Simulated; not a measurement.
A calculation on SrSnO3 (I4/mcm, No. 140, 10 atoms in the cell; start mp-12867; the tetragonal perovskite known at high temperature, not the orthorhombic Pnma phase of room temperature) returned lattice constant a 5.692 Å, lattice parameter c 8.293 Å, equilibrium volume per atom 13.43 Å³/atom.

Task: Which level of theory produced these numbers?
A) PBE-D3(BJ)
B) PBEsol
C) PBE
D) LDA

Result: A, PBE-D3(BJ)

The others give: PBE 5.734 Å, 8.336 Å, 13.71 Å³/atom; PBEsol 5.661 Å, 8.243 Å, 13.21 Å³/atom; LDA 5.601 Å, 8.168 Å, 12.81 Å³/atom.

Unless a cell is named, each level is at its own relaxed cell (LDA 12.81, PBE 13.71, PBE-D3(BJ) 13.43, PBEsol 13.21 Å³/atom).

Caveats: the relaxation could not lower the start's symmetry, so the cell can be a saddle point above a distorted one (PBE, PBEsol, LDA, PBE-D3(BJ)). The program's density-functional and Hartree–Fock values are scalar-relativistic unless marked +SOC, with PAW data made under PBE.

A start named mp-… is a Materials Project structure, which need not be a measured phase.
